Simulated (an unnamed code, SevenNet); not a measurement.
For L1₀ (CuAu-type) FePd, the machine-learned potential SevenNet-l3i5 (trained on PBE and PBE+U data) gives:

- equilibrium lattice constant a = 2.714 Å
- lattice parameter c = 3.775 Å

Q: What does PBE0 in the unnamed code (PAW) give for the same quantities?

A: 
- lattice constant a: 2.753 Å (grows by 1.4 %)
- lattice parameter c: 3.738 Å (drops by 1.0 %)

Changes are worked out from the printed values.

Unless a cell is named, each level is at its own relaxed cell (SevenNet-l3i5 13.90, PBE0 14.17 Å³/atom).

Spin-polarised runs: PBE0 (parallel moments).

The unnamed code's density-functional and Hartree–Fock values are scalar-relativistic unless marked +SOC, with PAW data made under PBE.

The unnamed code is a quantum-chemistry and plane-wave program.
